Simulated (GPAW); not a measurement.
A self-consistent single point of BN (P3m1, 32 atoms in the cell) with GPAW.

Method: PBE, real-space grid, GPAW PAW datasets PBE (gpaw-data 1.0.1) (GPAW).

The input file:

```python
from ase import Atoms
from gpaw import GPAW

atoms = Atoms(['B', 'B', 'B', 'B', 'B', 'B', 'B', 'B', 'B', 'B', 'B', 'B', 'B', 'B', 'B', 'B', 'N', 'N', 'N', 'N', 'N', 'N', 'N', 'N', 'N', 'N', 'N', 'N', 'N', 'N', 'N', 'N'],
              cell=[[2.537250, -4.394646, 0.000000],
                    [2.537250, 4.394646, 0.000000],
                    [0.000000, 0.000000, 8.397800]],
              positions=[[1.268625, -0.732438, 2.099450],
                         [1.268625, -0.732438, 6.298350],
                         [2.537250, 1.464885, 2.099450],
                         [2.537250, 1.464885, 6.298350],
                         [2.537250, -2.929761, 2.099450],
                         [2.537250, -2.929761, 6.298350],
                         [3.805875, -0.732438, 2.099450],
                         [3.805875, -0.732438, 6.298350],
                         [1.268625, 0.732438, 0.000000],
                         [1.268625, 0.732438, 4.198900],
                         [2.537250, 2.929761, 0.000000],
                         [2.537250, 2.929761, 4.198900],
                         [2.537250, -1.464885, 0.000000],
                         [2.537250, -1.464885, 4.198900],
                         [3.805875, 0.732438, 0.000000],
                         [3.805875, 0.732438, 4.198900],
                         [1.268625, -0.732438, 3.674037],
                         [1.268625, -0.732438, 7.872937],
                         [2.537250, 1.464885, 3.674037],
                         [2.537250, 1.464885, 7.872937],
                         [2.537250, -2.929761, 3.674037],
                         [2.537250, -2.929761, 7.872937],
                         [3.805875, -0.732438, 3.674037],
                         [3.805875, -0.732438, 7.872937],
                         [1.268625, 0.732438, 1.594591],
                         [1.268625, 0.732438, 5.773487],
                         [2.537250, 2.929761, 1.574588],
                         [2.537250, 2.929761, 5.773487],
                         [2.537250, -1.464885, 1.574588],
                         [2.537250, -1.464885, 5.773487],
                         [3.805875, 0.732438, 1.574588],
                         [3.805875, 0.732438, 5.773487]],
              pbc=True)

calc = GPAW(mode='fd',
            h=0.2,
            xc='PBE',
            kpts={'size': (3, 3, 2), 'gamma': True},
            occupations={'name': 'fermi-dirac', 'width': 0.05},
            nbands=-6,
            convergence={'bands': -4},
            symmetry={'symmorphic': False, 'tolerance': 0.0005},
            maxiter=100)

atoms.calc = calc

energy = atoms.get_potential_energy()
print('Energy (eV):', round(energy, 6))
forces = atoms.get_forces()
print('Forces (eV/Ang):')
print(forces.round(5))
```

Output (repeated stretches shortened):

```
     iter     time        total  log10-change:
                         energy   eigst   dens
iter:   1 --:--:--  -294.608974   +1.04
iter:   2 --:--:--  -292.661124   +0.19  -0.77
iter:   3 --:--:--  -280.388819   +0.51  -0.79
iter:   4 --:--:--  -281.151700   -0.40  -1.21
iter:   5 --:--:--  -282.072592   -0.75  -1.17
iter:   6 --:--:--  -280.743968   -0.73  -1.15
iter:   7 --:--:--  -280.800004   -1.34  -1.81
iter:   8 --:--:--  -280.679318   -0.85  -1.79
iter:   9 --:--:--  -280.959785   -0.67  -1.95
iter:  10 --:--:--  -280.646925   -1.40  -1.72
iter:  11 --:--:--  -280.632508   -1.63  -2.12
   [... lines left out ...]
iter: 100 --:--:--  -280.627865c  -6.20  -10.34c

Did not converge!

Here are some tips:

1) Make sure the geometry and spin-state is physically sound.
2) Use less aggressive density mixing.
3) Solve the eigenvalue problem more accurately at each scf-step.
4) Use a smoother distribution function for the occupation numbers.
5) Try adding more empty states.
6) Use enough k-points.
7) Don't let your structure optimization algorithm take too large steps.
8) Solve the Poisson equation more accurately.
9) Better initial guess for the wave functions.

See details here:

    https://gpaw.readthedocs.io/documentation/convergence.html
Traceback (most recent call last):
   [... frames left out ...]
gpaw.KohnShamConvergenceError: Did not converge!  See text output for help.
```

The run ended unconverged after 100 iterations. 

The starting cell has typed, rounded lattice constants, without a prior relaxation at this level. Its lattice was rescaled by up to half a per cent. For this run, on top of that: 2 x 2 x 2 supercell, one N atom moved by 0.02 angstrom along z.

Cost on one core of a shared machine: roughly 7 min.
